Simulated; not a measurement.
Consider an ordered model of ZnInGaO4 (space group R3m, No. 160), with Ga and Zn in separate layers; in the real compound they share one site at random (R-3m).

```cif
data_Ga3In3O12Zn3
_chemical_formula_sum 'In3 Ga3 Zn3 O12'
_space_group_name_H-M_alt 'R3m :H'
_space_group_IT_number 160
_space_group_name_Hall 'R 3 -2"'
_cell_length_a 3.31475
_cell_length_b 3.31475
_cell_length_c 25.75110
_cell_angle_alpha 90.000
_cell_angle_beta 90.000
_cell_angle_gamma 120.000
loop_
_atom_site_label
_atom_site_type_symbol
_atom_site_symmetry_multiplicity
_atom_site_Wyckoff_symbol
_atom_site_fract_x
_atom_site_fract_y
_atom_site_fract_z
_atom_site_occupancy
In1 In 3 a 0.00000 0.00000 0.00295 1
Ga1 Ga 3 a 0.00000 0.00000 0.78713 1
Zn1 Zn 3 a 0.00000 0.00000 0.21869 1
O1 O 3 a 0.00000 0.00000 0.86373 1
O2 O 3 a 0.00000 0.00000 0.12117 1
O3 O 3 a 0.00000 0.00000 0.71124 1
O4 O 3 a 0.00000 0.00000 0.29509 1
```
(The calculation used a cell of 7 atoms; values per cell refer to that cell.)

The values are results of PBEsol, without spin-orbit coupling, not measurements.

Base values:

The c/a ratio is 7.769 and the lattice parameter a comes out as 3.315 Å.

One thing is altered: a hydrostatic pressure of 4.5 GPa.

Q: Predict the new c/a ratio.

A: The c/a ratio decreases by 0.004, from 7.769 to 7.765.

Q: Estimate the effect on the mean gap deformation potential ΔEg/Δln V.

A: The mean gap deformation potential ΔEg/Δln V is -3.8 eV.

Q: Estimate the effect on the lattice parameter a.

A: The lattice parameter a decreases by 0.027 Å to 3.288 Å.

Load acts through the strain it causes; cell and atoms are relaxed under it. No phonon test of stability was made.
